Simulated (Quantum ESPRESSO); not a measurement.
Quantum ESPRESSO run on Al2O3 (C2/c, 40 atoms in the cell): self-consistent single point

Computed with LDA (PZ), GBRV 1.5 ultrasoft (LDA) pseudopotentials (plane waves; Quantum ESPRESSO).

Input:

```fortran
&control
 calculation = 'scf'
 prefix = 'Al2O3'
 outdir = './tmp'
 pseudo_dir = './'
 tprnfor = .true.
 tstress = .true.
/
&system
 ibrav = 0
 nat = 40
 ntyp = 2
 ecutwfc = 40
 ecutrho = 200
 occupations = 'fixed'
 nbnd = 100
/
&electrons
 conv_thr = 1.0d-10
 mixing_beta = 0.7
/
ATOMIC_SPECIES
Al    26.9815  al_lda_v1.uspp.F.UPF
O     15.9990  o_lda_v1.2.uspp.F.UPF
CELL_PARAMETERS angstrom
   3.9608600000    -3.9568950000     0.0000000000
   3.9608600000     3.9568950000     0.0000000000
  -3.7274080000     0.0000000000    11.6938850000
ATOMIC_POSITIONS angstrom
Al    1.1653040000   -2.9707576281    8.7704137500
Al    3.0290080000    2.9707576281    2.9234712500
Al    0.1992406014   -0.1013756499    7.6965642904
Al    3.9950713986    0.1013756499    3.9973207095
Al    2.1313673986   -0.1013756499    9.8442632096
Al    2.0629446014    0.1013756499    1.8496217905
Al    2.2077981589    1.9087270101    7.7166777726
Al    1.9865138411   -1.9087270101    3.9772072274
Al    0.1228098411    1.9087270101    9.8241497273
Al    4.0715021589   -1.9087270101    1.8697352727
Al    1.0413810129    1.0697861322    4.8803259659
Al    3.1529309871   -1.0697861322    6.8135590341
Al    5.0166349871    1.0697861322    0.9666165341
Al   -0.8223229871   -1.0697861322   10.7272684659
Al   -1.8637040000    0.0000000000    5.8469425000
Al    0.0000000000    0.0000000000    0.0000000000
O     2.0923691510    0.0192305097    7.8292898852
O     2.1019428490   -0.0192305097    3.8645951148
O     0.2382388490    0.0192305097    9.7115376148
O     3.9560731510   -0.0192305097    1.9823473852
O     0.0672824560   -1.9158494211    7.9097438140
O     4.1270295440    1.9158494211    3.7841411860
O     2.2633255440   -1.9158494211    9.6310836860
O     1.9309864560    1.9158494211    2.0628013140
O     0.2541131835    1.8566542719    7.8917352311
O     3.9401988165   -1.8566542719    3.8021497689
O     2.0764948165    1.8566542719    9.6490922689
O     2.1178171835   -1.8566542719    2.0447927311
O     2.0439987805    2.0746000485    5.9023715149
O     2.1503132195   -2.0746000485    5.7915134851
O     0.2866092195    2.0746000485   11.6384559851
O     3.9077027805   -2.0746000485    0.0554290149
O    -1.7544114030   -0.0980518581    7.7621669853
O     5.9487234030    0.0980518581    3.9317180147
O     4.0850194030   -0.0980518581    9.7786605147
O     0.1092925970    0.0980518581    1.9152244853
O     4.1683296811   -0.0692456625    5.7973604276
O     0.0259823189    0.0692456625    5.8965245724
O     1.8896863189   -0.0692456625    0.0495820724
O     2.3046256811    0.0692456625   11.6443029276
K_POINTS automatic
3 3 2  0 0 0
```

Output (repeated stretches shortened):

```
     Message from routine setup:
     using ibrav=0 with symmetry is DISCOURAGED, use correct ibrav instead
     G-vector sticks info
     --------------------
     sticks:   dense  smooth     PW     G-vecs:    dense   smooth      PW
     Sum        1781    1433    393               118141    84571   12179

     bravais-lattice index     =            0
     lattice parameter (alat)  =      10.5800  a.u.
     unit-cell volume          =    2473.5998 (a.u.)^3
     number of atoms/cell      =           40
     number of atomic types    =            2
     number of electrons       =       192.00
     number of Kohn-Sham states=          100
     kinetic-energy cutoff     =      40.0000  Ry
     charge density cutoff     =     200.0000  Ry
     scf convergence threshold =      1.0E-10
     mixing beta               =       0.7000
     number of iterations used =            8  plain     mixing
     Exchange-correlation= SLA  PZ   NOGX NOGC
                           (   1   1   0   0   0   0   0)

     crystal axes: (cart. coord. in units of alat)
               a(1) = (   0.707461  -0.706753   0.000000 )
               a(2) = (   0.707461   0.706753   0.000000 )
               a(3) = (  -0.665763   0.000000   2.088679 )

     reciprocal axes: (cart. coord. in units 2 pi/alat)
               b(1) = (  0.706753 -0.707461  0.225276 )
               b(2) = (  0.706753  0.707461  0.225276 )
               b(3) = ( -0.000000  0.000000  0.478772 )

     ./al_lda_v1.uspp.F.UPF
     Pseudo is Ultrasoft + core correction, Zval =  3.0
     Using radial grid of  893 points,  3 beta functions with:
     Q(r) pseudized with  8 coefficients,  rinner =    0.900   0.900   0.900
                                                       0.900   0.900

     ./o_lda_v1.2.uspp.F.UPF
     Pseudo is Ultrasoft + core correction, Zval =  6.0
     Using radial grid of  737 points,  5 beta functions with:
   [... lines left out ...]
        37        O      tau(  37) = (   0.7445176  -0.0123682   1.0354835  )
        38        O      tau(  38) = (   0.0046408   0.0123682   1.0531955  )
        39        O      tau(  39) = (   0.3375224  -0.0123682   0.0088560  )
        40        O      tau(  40) = (   0.4116359   0.0123682   2.0798230  )

     number of k points=     8
                       cart. coord. in units 2pi/alat
        k(    1) = (   0.0000000   0.0000000   0.0000000), wk =   0.1111111
        k(    2) = (   0.0000000   0.0000000  -0.2393858), wk =   0.1111111
        k(    3) = (   0.2355843   0.2358204   0.0750921), wk =   0.4444444
        k(    4) = (   0.2355843   0.2358204  -0.1642936), wk =   0.4444444
        k(    5) = (   0.4711686   0.0000000   0.1501843), wk =   0.2222222
        k(    6) = (   0.4711686   0.0000000  -0.0892015), wk =   0.2222222
        k(    7) = (  -0.0000000  -0.4716408  -0.0000000), wk =   0.2222222
        k(    8) = (  -0.0000000  -0.4716408  -0.2393858), wk =   0.2222222

     Dense  grid:   118141 G-vectors     FFT dimensions: (  48,  48, 108)

     Smooth grid:    84571 G-vectors     FFT dimensions: (  45,  45,  96)

     Initial potential from superposition of free atoms

     starting charge     191.9649, renormalised to     192.0000
     Self-consistent Calculation

     iteration #  1     ecut=    40.00 Ry     beta= 0.70
     Davidson diagonalization with overlap
     ethr =  1.00E-02,  avg # of iterations =  2.0

     total energy              =    -882.89478021 Ry
     estimated scf accuracy    <       9.05200861 Ry

     iteration #  2     ecut=    40.00 Ry     beta= 0.70
     Davidson diagonalization with overlap
     ethr =  4.71E-03,  avg # of iterations =  2.1

     total energy              =    -885.91969854 Ry
     estimated scf accuracy    <       6.00905254 Ry

     iteration #  3     ecut=    40.00 Ry     beta= 0.70
     Davidson diagonalization with overlap
     ethr =  3.13E-03,  avg # of iterations =  2.0

     total energy              =    -886.77608000 Ry
     estimated scf accuracy    <       0.08914222 Ry

   [... 8 blocks of this kind left out ...]

     iteration # 12     ecut=    40.00 Ry     beta= 0.70
     Davidson diagonalization with overlap
     ethr =  2.84E-11,  avg # of iterations =  2.0

     total energy              =    -886.82322232 Ry
     estimated scf accuracy    <          9.1E-09 Ry

     iteration # 13     ecut=    40.00 Ry     beta= 0.70
     Davidson diagonalization with overlap
     ethr =  4.73E-12,  avg # of iterations =  2.0
     End of self-consistent calculation

          k = 0.0000 0.0000 0.0000 ( 10579 PWs)   bands (ev):

   -12.5597 -12.3091 -11.6023 -11.0948 -11.0027 -10.9780 -10.8957 -10.7766
   -10.4414 -10.4252 -10.4212 -10.3888 -10.1012  -9.8241  -9.7920  -9.7824
    -9.7801  -9.7783  -9.7613  -9.6919  -9.5838  -9.5190  -9.0944  -9.0940
    -0.8968  -0.2289  -0.1249  -0.1069   0.0847   0.1091   0.2614   0.5385
     0.6153   0.7082   0.7579   0.9333   1.0706   1.0782   1.1912   1.3154
     1.8055   2.0703   2.2087   2.3273   2.3292   2.4093   2.7347   3.1366
     3.2115   3.3548   3.3961   3.4800   3.4884   3.4891   3.6890   3.7790
     3.7805   3.9027   3.9127   3.9156   4.0760   4.1134   4.1544   4.1921
     4.2837   4.3642   4.3925   4.4669   4.5335   4.6204   4.6382   4.7690
     4.8225   4.9444   5.1110   5.1183   5.1376   5.2186   5.2467   5.2478
     5.2499   5.3058   5.3190   5.4076   5.6064   5.6536   5.8035   6.1157
     6.1672   6.2102   6.3186   6.3650   6.7756   6.8264   7.1806   7.2019
    11.5796  13.2073  13.2161  13.6498

          k = 0.0000 0.0000-0.2394 ( 10562 PWs)   bands (ev):

   -12.4579 -12.4579 -11.3275 -11.3275 -10.9927 -10.9927 -10.8639 -10.8639
   -10.4388 -10.4388 -10.4038 -10.4038  -9.9035  -9.9035  -9.7913  -9.7913
    -9.7801  -9.7801  -9.7256  -9.7256  -9.5699  -9.5699  -9.0942  -9.0942
    -0.6448  -0.6448  -0.0211  -0.0211   0.1441   0.1441   0.2144   0.2144
     0.5709   0.5709   1.0539   1.0539   1.1734   1.1734   1.2849   1.2849
     1.6422   1.6422   2.5593   2.5593   2.6491   2.6491   2.8099   2.8099
     3.1189   3.1189   3.2083   3.2083   3.5161   3.5161   3.6052   3.6052
     3.6606   3.6606   3.8480   3.8480   4.2077   4.2077   4.2856   4.2856
     4.4268   4.4268   4.5344   4.5344   4.5955   4.5955   4.7552   4.7552
     4.9745   4.9745   5.1689   5.1689   5.1824   5.1824   5.1992   5.1992
     5.2460   5.2460   5.3460   5.3460   5.6641   5.6641   5.9306   5.9306
     6.1293   6.1293   6.3034   6.3034   6.7913   6.7913   7.1903   7.1903
    12.1872  12.1872  13.5594  13.5594

   [... 6 blocks of this kind left out ...]

   [... lines left out ...]
     highest occupied, lowest unoccupied level (ev):     7.2019   11.5796
!    total energy              =    -886.82322232 Ry
   [... lines left out ...]

     convergence has been achieved in  13 iterations

     Forces acting on atoms (cartesian axes, Ry/au):

     atom    1 type  1   force =     0.00000000   -0.00020480    0.00000000
     atom    2 type  1   force =     0.00000000    0.00020480    0.00000000
     atom    3 type  1   force =     0.00040940    0.00066975    0.00036962
     atom    4 type  1   force =    -0.00040940   -0.00066975   -0.00036962
     atom    5 type  1   force =    -0.00040940    0.00066975   -0.00036962
     atom    6 type  1   force =     0.00040940   -0.00066975    0.00036962
   [... 29 lines left out ...]
     atom   36 type  2   force =     0.00210386    0.00252977   -0.00141891
     atom   37 type  2   force =     0.00233749    0.00163512   -0.00124460
     atom   38 type  2   force =    -0.00233749   -0.00163512    0.00124460
     atom   39 type  2   force =    -0.00233749    0.00163512    0.00124460
     atom   40 type  2   force =     0.00233749   -0.00163512   -0.00124460

     Total force =     0.016308     Total SCF correction =     0.000020

          total   stress  (Ry/bohr**3)                   (kbar)     P=      -24.70
  -0.00016609  -0.00000000   0.00000643          -24.43       -0.00        0.95
  -0.00000000  -0.00016769  -0.00000000           -0.00      -24.67       -0.00
   0.00000643  -0.00000000  -0.00016999            0.95       -0.00      -25.01

   JOB DONE.
```

The run converged in 13 iterations.

The starting cell comes from a database of computed structures (which also holds hypothetical and non-ambient phases and stackings), without a prior relaxation at this level.

Cost on one core of a shared machine: roughly 8 min.
